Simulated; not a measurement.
Consider interstitial Li in wurtzite AlN, charge state +1. The step: one Li atom jumps by itself; the atom moves 2.50 Å along (0.00, 0.00, -0.50) of the unit cell; the moving atom starts with neighbours 3 Al at 2.26, 3 Al at 2.36; 3 N at 1.93, 3 N at 2.48 Å and ends with 3 Al at 2.26, 3 Al at 2.36; 3 N at 1.93, 3 N at 2.48 Å. A PBE band (plane-wave PAW, the Γ point alone, 72 host sites, 22 SCF runs with any check of the saddle's order, static, no finite-size correction) gives a forward barrier of 1.42 eV. The saddle point's order was not checked, and it lies on a symmetry element of the cell, where a band can be held. The charge state is imposed; whether it is stable for some Fermi level was not computed. Sites that were not tried may lie lower.

Single points at the band's start and saddle point can refine it. Rough cost of one point, in units of the band's mean SCF on the same machine:

| Level | Cost of one point |
|---|---|
| PBE, a 2×2×2 k-point mesh shifted by half a step along c | about 6 |
| r2SCAN at 500 eV, the Γ point alone | about 3 |

Task: Which of these move the barrier by more than 0.1 eV, and how far does each move it?

Result: Not one does. PBE, a 2×2×2 k-point mesh shifted by half a step along c: 0.00 eV; r2SCAN at 500 eV, the Γ point alone: +0.04 eV. Each functional is compared with PBE at the same k-points.

The program is a quantum-chemistry and plane-wave code.
